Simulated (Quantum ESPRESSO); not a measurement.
## Input and output of a self-consistent single point for MnTl2SnTe4 (I-42m, 8 atoms in the cell) (Quantum ESPRESSO)

Computed with PBEsol, SSSP 1.1.2 efficiency (PBE) pseudopotentials (plane waves; Quantum ESPRESSO).

The input file:

```fortran
&control
    calculation = 'scf'
    prefix = 'MnTl2SnTe4'
    outdir = './work'
    pseudo_dir = './'
    tprnfor = .true.
    tstress = .true.
/
&system
    ibrav = 0
    nat = 8
    ntyp = 4
    ecutwfc = 50
    ecutrho = 400
    occupations = 'smearing'
    smearing = 'fd'
    degauss = 0.0073499
    nspin = 2
    starting_magnetization(2) = 0.267
    input_dft = 'pbesol'
/
&electrons
    conv_thr = 1.0d-10
    mixing_beta = 0.3
/
ATOMIC_SPECIES
Tl   204.3800  Tl_pbe_v1.2.uspp.F.UPF
Mn    54.9380  mn_pbe_v1.5.uspp.F.UPF
Sn   118.7100  Sn_pbe_v1.uspp.F.UPF
Te   127.6000  Te_pbe_v1.uspp.F.UPF
CELL_PARAMETERS angstrom
  -4.1630400000     4.1630400000     3.5016580000
   4.1630400000    -4.1630400000     3.5016580000
   4.1630400000     4.1630400000    -3.5016580000
ATOMIC_POSITIONS crystal
Tl    0.5000000000    0.0000000000    0.5000000000
Tl    0.0000000000    0.5000000000    0.5000000000
Mn    0.5000000000    0.5000000000    0.0000000000
Sn    0.0000000000    0.0000000000    0.0000000000
Te    0.4262000000    0.4262000000    0.3588000000
Te    0.5738000000    0.9326000000    0.0000000000
Te    0.0674000000    0.0674000000    0.6412000000
Te    0.9326000000    0.5738000000    0.0000000000
K_POINTS automatic
3 3 3  0 0 0
```

Output (repeated stretches shortened):

```
     Message from routine setup:
     using ibrav=0 with symmetry is DISCOURAGED, use correct ibrav instead
     G-vector sticks info
     --------------------
     sticks:   dense  smooth     PW     G-vecs:    dense   smooth      PW
     Sum        4693    2347    649               221267    78269   11303

     bravais-lattice index     =            0
     lattice parameter (alat)  =      12.9447  a.u.
     unit-cell volume          =    1638.1418 (a.u.)^3
     number of atoms/cell      =            8
     number of atomic types    =            4
     number of electrons       =        79.00
     number of Kohn-Sham states=           48
     kinetic-energy cutoff     =      50.0000  Ry
     charge density cutoff     =     400.0000  Ry
     scf convergence threshold =      1.0E-10
     mixing beta               =       0.3000
     number of iterations used =            8  plain     mixing
     Exchange-correlation= PBESOL
                           (   1   4  10   8   0   0   0)

     crystal axes: (cart. coord. in units of alat)
               a(1) = (  -0.607737   0.607737   0.511186 )
               a(2) = (   0.607737  -0.607737   0.511186 )
               a(3) = (   0.607737   0.607737  -0.511186 )

     reciprocal axes: (cart. coord. in units 2 pi/alat)
               b(1) = (  0.000000  0.822724  0.978118 )
               b(2) = (  0.822724  0.000000  0.978118 )
               b(3) = (  0.822724  0.822724  0.000000 )

     ./Tl_pbe_v1.2.uspp.F.UPF
     Pseudo is Ultrasoft + core correction, Zval = 13.0
     Using radial grid of  899 points,  6 beta functions with:
     Q(r) pseudized with  6 coefficients,  rinner =    1.100   1.100   1.100
                                                       1.100   1.100

     ./mn_pbe_v1.5.uspp.F.UPF
     Pseudo is Ultrasoft + core correction, Zval = 15.0
     Using radial grid of  859 points,  6 beta functions with:
   [... lines left out ...]
         5        Te     tau(   5) = (   0.2180561   0.2180561   0.2523214  )
         6        Te     tau(   6) = (   0.2180561  -0.2180561   0.7700506  )
         7        Te     tau(   7) = (   0.3896811   0.3896811  -0.2588646  )
         8        Te     tau(   8) = (  -0.2180561   0.2180561   0.7700506  )

     number of k points=     6  Fermi-Dirac smearing, width (Ry)=  0.0073
                       cart. coord. in units 2pi/alat
        k(    1) = (   0.0000000   0.0000000   0.0000000), wk =   0.0370370
        k(    2) = (   0.2742414   0.2742414   0.0000000), wk =   0.1481481
        k(    3) = (   0.2742414   0.0000000   0.3260392), wk =   0.2962963
        k(    4) = (   0.5484827   0.2742414   0.3260392), wk =   0.2962963
        k(    5) = (  -0.0000000  -0.0000000   0.6520784), wk =   0.0740741
        k(    6) = (  -0.0000000   0.5484827  -0.0000000), wk =   0.1481481

     Dense  grid:   221267 G-vectors     FFT dimensions: (  90,  90,  90)

     Smooth grid:    78269 G-vectors     FFT dimensions: (  60,  60,  60)

     Initial potential from superposition of free atoms

     starting charge      77.4893, renormalised to      79.0000

     negative rho (up, down):  5.065E-02 5.065E-02
     Self-consistent Calculation

     iteration #  1     ecut=    50.00 Ry     beta= 0.30
     Davidson diagonalization with overlap
     ethr =  1.00E-02,  avg # of iterations =  2.7

     negative rho (up, down):  4.993E-02 4.989E-02

     total energy              =    -768.27707921 Ry
     estimated scf accuracy    <       0.81703590 Ry

     total magnetization       =     4.78 Bohr mag/cell
     absolute magnetization    =     4.82 Bohr mag/cell

     iteration #  2     ecut=    50.00 Ry     beta= 0.30
     Davidson diagonalization with overlap
     ethr =  1.03E-03,  avg # of iterations =  2.3

     negative rho (up, down):  4.984E-02 4.980E-02

     total energy              =    -768.30898776 Ry
     estimated scf accuracy    <       0.39502697 Ry

     total magnetization       =     4.59 Bohr mag/cell
     absolute magnetization    =     4.59 Bohr mag/cell

     iteration #  3     ecut=    50.00 Ry     beta= 0.30
     Davidson diagonalization with overlap
     ethr =  5.00E-04,  avg # of iterations =  2.0

   [... lines left out ...]
     ethr =  1.72E-13,  avg # of iterations =  6.0

     negative rho (up, down):  4.937E-02 4.960E-02

     total energy              =    -768.39414147 Ry
     estimated scf accuracy    <          1.5E-10 Ry

     total magnetization       =     4.98 Bohr mag/cell
     absolute magnetization    =     5.01 Bohr mag/cell

     iteration # 17     ecut=    50.00 Ry     beta= 0.30
     Davidson diagonalization with overlap
     ethr =  1.72E-13,  avg # of iterations =  2.6

     negative rho (up, down):  4.937E-02 4.960E-02

     Magnetic moment per site  (integrated on atomic sphere of radius R)
     atom   1 (R=0.211)  charge= 11.8111  magn=  0.0183
     atom   2 (R=0.211)  charge= 11.8111  magn=  0.0183
     atom   3 (R=0.166)  charge= 13.4683  magn=  4.2171
     atom   4 (R=0.164)  charge= 11.5152  magn=  0.0182
     atom   5 (R=0.164)  charge=  3.2191  magn=  0.0306
     atom   6 (R=0.164)  charge=  3.2191  magn=  0.0306
     atom   7 (R=0.164)  charge=  3.2191  magn=  0.0306
     atom   8 (R=0.164)  charge=  3.2191  magn=  0.0306
     End of self-consistent calculation

 ------ SPIN UP ------------

          k = 0.0000 0.0000 0.0000 (  9807 PWs)   bands (ev):

   -73.9326 -42.7019 -42.7019 -42.6928 -14.3350 -14.3350 -14.3157 -14.2857
   -14.2726  -4.8169  -3.7695  -3.7058  -3.7058  -3.6767  -3.4102  -3.3861
    -3.3858  -3.3276  -3.3276  -3.2339  -2.9134  -2.7189  -2.7189   0.2000
     2.2487   2.9435   3.0647   3.1609   3.1609   4.0222   4.0222   4.3372
     4.4707   4.6293   4.7011   4.7372   4.7372   4.9970   6.5347   6.5347
     6.9520   7.2160   9.3433  10.7210  10.7970  10.7970  11.2758  12.1666

          k = 0.2742 0.2742 0.0000 (  9799 PWs)   bands (ev):

   -73.9326 -42.7019 -42.7019 -42.6928 -14.3350 -14.3349 -14.3156 -14.2857
   -14.2727  -4.5552  -3.7767  -3.7574  -3.6761  -3.6004  -3.4473  -3.3930
    -3.3826  -3.3294  -3.3274  -3.2384  -3.1321  -2.9148  -2.8258   0.3244
     1.4398   2.2803   3.2814   3.6826   3.7098   4.2624   4.3131   4.4893
     4.5424   4.6314   4.8505   5.0821   5.2827   5.8781   5.9520   6.8044
     7.0816   7.2067   8.8733   9.4480   9.5383  10.0223  10.7215  11.2181

   [... 4 blocks of this kind left out ...]

 ------ SPIN DOWN ----------

          k = 0.0000 0.0000 0.0000 (  9807 PWs)   bands (ev):

   -69.2649 -38.1440 -38.1268 -38.1268 -14.3281 -14.3281 -14.3066 -14.2806
   -14.2641  -4.7433  -3.7401  -3.6884  -3.6884  -3.6710  -3.4054  -3.3809
    -3.3807  -3.3226  -3.3226  -3.2295  -2.8754  -2.6691  -2.6691   0.2579
     2.3322   2.9853   3.1872   3.2729   3.2729   4.1705   4.1705   4.3923
     5.1281   6.1274   6.1274   6.5027   6.5359   8.3954   8.5985   8.5985
     9.1003   9.2474   9.7526  10.7568  11.1408  11.1408  11.9160  12.2225

          k = 0.2742 0.2742 0.0000 (  9799 PWs)   bands (ev):

   -69.2649 -38.1440 -38.1268 -38.1268 -14.3281 -14.3279 -14.3064 -14.2806
   -14.2641  -4.4819  -3.7459  -3.7298  -3.6702  -3.5877  -3.4403  -3.3874
    -3.3781  -3.3243  -3.3224  -3.2339  -3.1014  -2.8704  -2.7735   0.3879
     1.5010   2.3376   3.5276   3.8015   3.9568   4.6741   4.7086   4.9670
     5.6241   5.7450   6.0908   6.5479   6.6744   8.1821   8.4699   8.7566
   [... lines left out ...]
     the Fermi energy is     7.6914 ev
!    total energy              =    -768.39414147 Ry
   [... lines left out ...]
     ewald contribution        =    -403.28638832 Ry

     total magnetization       =     4.98 Bohr mag/cell
     absolute magnetization    =     5.01 Bohr mag/cell

     convergence has been achieved in  17 iterations

     negative rho (up, down):  4.937E-02 4.960E-02

     Forces acting on atoms (cartesian axes, Ry/au):

     atom    1 type  1   force =     0.00000000    0.00000000    0.00000000
     atom    2 type  1   force =     0.00000000    0.00000000    0.00000000
     atom    3 type  2   force =    -0.00000000   -0.00000000    0.00000000
     atom    4 type  3   force =     0.00000000    0.00000000    0.00000000
     atom    5 type  4   force =     0.00775457    0.00775457    0.01437565
     atom    6 type  4   force =     0.00775457   -0.00775457   -0.01437565
     atom    7 type  4   force =    -0.00775457   -0.00775457    0.01437565
     atom    8 type  4   force =    -0.00775457    0.00775457   -0.01437565

     Total force =     0.036162     Total SCF correction =     0.000001

     negative rho (up, down):  4.937E-02 4.960E-02
          total   stress  (Ry/bohr**3)                   (kbar)     P=        9.45
   0.00006972  -0.00000000  -0.00000000           10.26       -0.00       -0.00
   0.00000000   0.00006972   0.00000000            0.00       10.26        0.00
  -0.00000000   0.00000000   0.00005330           -0.00        0.00        7.84

   JOB DONE.
```

The run converged in 17 iterations.

The starting cell comes from a database of published, mostly measured structures (it also holds non-ambient and calculated ones), without a prior relaxation at this level. Its lattice was rescaled by a random factor within 2.5 % of one. With one magnetic atom in the cell only a parallel order is possible.

Cost on one core of a shared machine: roughly 5 min.
